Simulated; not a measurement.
Worked example: self-consistent single point of Sb (Im-3m, 1 atom in the cell) in the unnamed code.

Method: LDA (PW92), default PAW files made with PBE (plane waves; the unnamed code).

```yaml
crystal:
  lattice:
    - [-1.86198, 1.86198, 1.86198]
    - [1.86198, -1.86198, 1.86198]
    - [1.86198, 1.86198, -1.86198]
  atoms:
    - { symbol: Sb, position: [0.00000, 0.00000, 0.00000] }
```

Reference input (self-consistent single point, DFT, LDA (PW92), plane waves, default PAW files made with PBE): basis.ecutwfc = 420 eV; kpoints.mp_grid.grid = 12 12 12; hamiltonian.xc = lda; hamiltonian.pseudopotentials = {kind: paw} (the program's default PAW files); scf.occupations.method = gaussian; scf.occupations.width = 0.1 eV. This run's input differs from it in these lines:

Unnamed-code input:
```diff
@@ -10,3 +10,3 @@
 kpoints:
-  mp_grid: { grid: [12, 12, 12] }
+  mp_grid: { grid: [6, 6, 6] }
 hamiltonian:
@@ -15,3 +15,3 @@
 scf:
-  occupations: { method: gaussian, width: 0.1 eV }
+  occupations: { method: tetrahedron }
 output:
```

Output (repeated stretches shortened):

```
SCF iter   1: F=—  HF=-6335.620906 eV  |F-HF|=—  |Δ(HF+E_count)|=         —  Δρ=7.25e-3  dr2=5.63e-3  ethr=1.77e-3  ⟨swp⟩=6.0  Hψ=1153  notcnv=0
all-band conjugate gradients solve this SCF's bands
preconditioner: auto → Kerker (q_TF=auto, 2.492 Å⁻¹)
SCF iter   2: F=—  HF=-6335.618634 eV  |F-HF|=—  |Δ(HF+E_count)|=   2.27e-3  Δρ=4.10e-3  dr2=1.91e-3  ethr=3.76e-5  ⟨swp⟩=1.8  Hψ=362  notcnv=0  defer=1
SCF iter   3: F=—  HF=-6335.618067 eV  |F-HF|=—  |Δ(HF+E_count)|=   5.67e-4  Δρ=6.53e-4  dr2=1.27e-4  ethr=1.27e-5  ⟨swp⟩=2.0  Hψ=370  notcnv=0  defer=3
   [... lines left out ...]
SCF iter   6: F=—  HF=-6335.618088 eV  |F-HF|=—  |Δ(HF+E_count)|=   8.21e-6  Δρ=3.33e-5  dr2=2.36e-7  ethr=1.92e-8  ⟨swp⟩=2.6  Hψ=340  notcnv=0  defer=3
SCF iter   7: F=-6335.618091 eV  HF=-6335.618091 eV  |F-HF|=9.62e-10  |Δ(HF+E_count)|=   2.78e-6  Δρ=1.66e-6  dr2=9.84e-10  ethr=6.67e-10  ⟨swp⟩=4.8  Hψ=643  notcnv=0
the band table was not solved further: it holds the bands as the self-consistency loop left them (on a frozen-density pass, as that pass's own solve left …
SCF 1 converged in 7 iterations: F = -6335.618091 eV  dr2 = 9.84e-10
Stability not checked (fill_not_monotonic)
Free energy (F): -6335.618091 eV
Internal energy: -6335.614625 eV  (E = F + TS)
E sigma→0 (E₀):  -6335.618091 eV
Entropy (-TS):   -0.003466 eV (-3.466 meV/atom)
Fermi energy:    11.974016 eV
--- Forces (eV/Å), atoms counted from 1 ---
  atom   1  Sb    -0.00000000     0.00000000    -0.00000000
--- Stress (GPa, compression-positive) ---
       -0.302816       0.000000      -0.000000
        0.000000      -0.302816      -0.000000
        0.000000      -0.000000      -0.302816
  P = ⅓ Tr σ = -0.3028 GPa (-3.028 kbar)
  The stress holds the Pulay correction. Without it, at fixed plane waves, as pw.x and ABINIT print it: P = -0.3446 GPa
```

The run converged in 7 iterations. Against the reference run the free energy rises by 18.0 meV/atom and the pressure goes from -0.78 to -0.30 GPa. Both shifts are numerical, from the coarser mesh and the other occupation scheme together. In a metal, the stress under tetrahedron occupations need not agree with the slope of the energy, so a smearing scheme is preferable for the pressure.

Body-centred cubic Sb is a high-pressure phase; at ambient pressure Sb is rhombohedral. The starting cell comes from a database of computed structures (which also holds hypothetical and non-ambient phases and stackings), without a prior relaxation at this level. Its lattice was rescaled by up to half a per cent. The unnamed code's pressure includes its estimate of the finite-basis (Pulay) stress.
